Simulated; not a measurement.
An H-capped Ge nanowire along [112], 10 atoms a period besides the caps, off equilibrium:

```yaml
crystal:
  lattice:
    - [19.00000, 0.00000, 0.00000]
    - [0.00000, 19.00000, 0.00000]
    - [0.00000, 0.00000, 7.05453]
  atoms:
    - { symbol: Ge, position: [0.37017, 0.50000, 0.50000] }
    - { symbol: Ge, position: [0.42552, 0.39832, 0.66667] }
    - { symbol: Ge, position: [0.45319, 0.43221, 0.00000] }
    - { symbol: Ge, position: [0.45319, 0.60168, 0.50000] }
    - { symbol: Ge, position: [0.48087, 0.63558, 0.83333] }
    - { symbol: Ge, position: [0.53622, 0.36442, 0.50000] }
    - { symbol: Ge, position: [0.53622, 0.53389, 0.00000] }
    - { symbol: Ge, position: [0.56389, 0.56779, 0.33333] }
    - { symbol: Ge, position: [0.61924, 0.46611, 0.50000] }
    - { symbol: Ge, position: [0.64692, 0.50000, 0.83333] }
    - { symbol: H, position: [0.35308, 0.47907, 0.29419] }
    - { symbol: H, position: [0.30182, 0.52093, 0.60291] }
    - { symbol: H, position: [0.37426, 0.33553, 0.66667] }
    - { symbol: H, position: [0.38485, 0.45314, 0.10291] }
    - { symbol: H, position: [0.48737, 0.36943, 0.10291] }
    - { symbol: H, position: [0.41902, 0.66447, 0.39709] }
    - { symbol: H, position: [0.41252, 0.65650, 0.93624] }
    - { symbol: H, position: [0.53213, 0.69836, 0.83333] }
    - { symbol: H, position: [0.51913, 0.34350, 0.29419] }
    - { symbol: H, position: [0.57039, 0.30164, 0.60291] }
    - { symbol: H, position: [0.61515, 0.63057, 0.33333] }
    - { symbol: H, position: [0.68759, 0.44518, 0.39709] }
    - { symbol: H, position: [0.68109, 0.43722, 0.93624] }
    - { symbol: H, position: [0.69818, 0.56278, 0.83333] }
```

The numbers are results of PBE (plane waves to 420 eV, PAW), not measurements. Mesh 1×1×6. No spin polarisation. Periodic along z alone, with about 11 Å of vacuum beside it. An idealised model, cut from the bulk lattice. Values not marked SOC lack spin–orbit coupling. Fermi–Dirac width 0.02 eV.

Q: What forces act on the atoms (eV/Å, in the order given)?

A: 
```tsv
atom	Fx	Fy	Fz
Ge1	0.427	0.065	0.491
Ge2	0.381	0.467	-0.047
Ge3	0.212	0.260	-1.050
Ge4	0.214	-0.424	0.290
Ge5	0.076	-0.520	-0.292
Ge6	-0.022	0.431	0.491
Ge7	0.037	0.046	0.007
Ge8	-0.357	-0.437	0.045
Ge9	-0.459	0.125	0.290
Ge10	-0.525	-0.029	-0.292
H11	-0.199	0.075	0.117
H12	-0.109	0.042	0.076
H13	-0.132	-0.162	-0.011
H14	-0.012	-0.087	-0.153
H15	-0.083	-0.029	-0.153
H16	-0.083	0.161	-0.114
H17	-0.065	0.075	0.076
H18	0.033	0.100	0.038
H19	0.113	-0.180	0.117
H20	0.063	-0.098	0.076
H21	0.137	0.167	-0.004
H22	0.174	-0.050	-0.114
H23	0.087	-0.048	0.076
H24	0.091	0.052	0.038
```
